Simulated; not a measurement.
Consider a 16-atom cell of Cd(S,Se) started in the wurtzite structure, site fractions S 0.125, Se 0.875, short-range order -0.14 in the first shell of the mixed sites (0 is random, a negative value favours unlike neighbours), space group Pm at the end. Its start:

```
CELL_PARAMETERS angstrom
      8.73630     0.00000     0.00000
      0.00000     7.56586    -0.00003
      0.00000    -0.00003     7.13890
ATOMIC_POSITIONS crystal
  Cd 0.00970 0.32698 0.99656
  Cd 0.49030 0.32698 0.99656
  Cd 0.25000 0.84631 0.99647
  Cd 0.75000 0.83305 0.00022
  Cd 0.25000 0.16665 0.51591
  Cd 0.75000 0.16763 0.50118
  Cd 0.49925 0.66618 0.50115
  Cd 0.00075 0.66618 0.50115
  Se 0.00171 0.33226 0.37366
  Se 0.49829 0.33226 0.37366
  Se 0.25000 0.83568 0.37363
  Se 0.75000 0.83315 0.37512
  S  0.25000 0.16664 0.87482
  Se 0.75000 0.16837 0.87599
  Se 0.49823 0.66585 0.87596
  Se 0.00177 0.66585 0.87596
```

The mixing enthalpy is taken against the end members in the wurtzite type, relaxed in the same cell and mesh.

The numbers are results of PBE (plane waves to 420 eV, PAW), not measurements. No spin–orbit coupling; PBE gaps are too small against experiment. Its k-point mesh 3×4×4, Fermi–Dirac width 0.01 eV.

| end member | weight | volume per atom (Å³) | PBE gap (eV) |
|---|---|---|---|
| CdS | 0.125 | 25.99 | 1.12 |
| CdSe | 0.875 | 29.76 | 0.54 |

Predict the alloy's volume, bond lengths, mixing enthalpy and gap.


| Item | Result |
|---|---|
| volume per atom | 29.26 Å³ |
| Cd–Se bonds | 2.681 Å on average, from 2.673 to 2.695 (28) |
| Cd–S bonds | 2.583 Å on average, from 2.580 to 2.586 (4) |
| mixing enthalpy per site of the mixed sublattice | 4 meV |
| departure of the mean lattice parameter from Vegard's line | under 0.15 %, inside the noise of the relaxations |
| PBE gap over the mesh and listed points off it | 0.59 eV |
